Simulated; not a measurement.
diamond-type Si, (001) cell, strained to GaP (held in plane at the lattice of GaP): strain +0.67 and +0.67 % in plane, -0.52 % along the normal after relaxing.

```yaml
crystal:
  lattice:
    - [3.89389, 0.00000, 0.00000]
    - [0.00000, 3.89389, 0.00000]
    - [0.00000, 0.00000, 5.44182]
  atoms:
    - { symbol: Si, position: [0.00000, 0.00000, 0.00000] }
    - { symbol: Si, position: [0.50000, 0.00000, 0.25000] }
    - { symbol: Si, position: [0.50000, 0.50000, 0.50000] }
    - { symbol: Si, position: [0.00000, 0.50000, 0.75000] }
```

Levels used, each named beside its values: PBE (plane waves to 420 eV, PAW); HSE06 (plane waves to 420 eV, PAW). Geometries and values that name no level are of the first. Scalar-relativistic, without spin–orbit coupling; PBE gaps are too small against experiment. Its k-point mesh 8×8×6, Fermi–Dirac width 0.01 eV. HSE06 ran on meshes of its own (5×5×4); its edges and gaps are taken over the mesh and over extra points off it, mostly where PBE has its edges.

All levels ran on one geometry.

```
level   mesh  gap (eV)  valence edge over the mean potential (eV)  conduction edge (eV)
-----  -----  --------  -----------------------------------------  --------------------
PBE    8×8×6      0.50                                       4.65                  5.15
HSE06  5×5×4         …                                          …                     …
```

Task: What belongs in the gaps?

Result: 
- HSE06, gap (eV): 1.05
- HSE06, valence edge over the mean potential (eV): 4.31
- HSE06, conduction edge (eV): 5.37
